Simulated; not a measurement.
The structure below was relaxed with Kohn–Sham DFT with the PBE functional, run with PAW and 420 eV plane waves, no spin-orbit coupling, earlier PAW set, at pressure 15 GPa.

Space group P2₁2₁2₁ (No. 19); a = 4.215 Å, b = 4.886 Å, c = 7.237 Å, α = β = γ = 90.00°

```tsv
atom	site	symmetry	x	y	z
Te	4a	1	0.2325	0.0065	0.1204
O	4a	1	0.0472	0.3964	0.0606
O	4a	1	0.4205	0.2082	0.3237
```

### Question
Write out a cell with all atoms.

### Answer
```
TeO2
1.0
    4.21460     0.00000     0.00000
    0.00000     4.88647     0.00000
    0.00000     0.00000     7.23678
Te O
4 8
Direct
  0.76748   0.50648   0.37961
  0.73252   0.49352   0.87961
  0.26748   0.99352   0.62039
  0.23252   0.00648   0.12039
  0.54717   0.10360   0.93936
  0.95283   0.89640   0.43936
  0.04717   0.39640   0.06064
  0.45283   0.60360   0.56064
  0.42048   0.20825   0.32372
  0.07952   0.79175   0.82372
  0.92048   0.29175   0.67628
  0.57952   0.70825   0.17628
```
This is the conventional cell.

Load acts through the strain it causes; cell and atoms are relaxed under it. Whether these cells are dynamically stable was not tested. No other phases were tried under pressure. Along this pressure series the structure jumps between pressure 9 GPa and pressure 15 GPa; cells beyond that are another form of it. The cell was made from TeO2 (space group P2_12_12_1, No. 19) by this change: pressure 15 GPa.
